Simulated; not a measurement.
Effect of biaxial strain −0.50 %, plane normal [001], relaxed out of plane on Pd

Start from Pd in the fcc (Cu type) structure (space group Fm-3m, No. 225; a = 3.945 Å; relaxed with 0.1 eV smearing). Axes: x, y, z lie along the cube axes.

It is then changed as follows: biaxial strain −0.50 %, plane normal [001], relaxed out of plane (Cartesian); in-plane vectors clamped, the third vector and the atoms free.

All numbers come from PBE, PAW, 420 eV (without spin-orbit coupling). k-mesh 29×29×29 (Γ-centred); smearing 0.1 eV (Fermi–Dirac).

| quantity | base | changed | shift |
|---|---|---|---|
| volume per atom | 15.35 Å³ | 15.31 Å³ | -0.04 Å³ |
| space group | Fm-3m (No. 225) | I4/mmm (No. 139) | – |
| energy relative to the base (free energy F) | 0 meV/atom | +0.3 meV/atom | +0.3 meV/atom |
| band gap | zero | zero | – |
| out-of-plane strain | – | +0.74 % | – |
| mean in-plane stress (compression positive) | – | +0.7 GPa | – |

No phonon test of stability was made. The final runs are not spin-polarised.
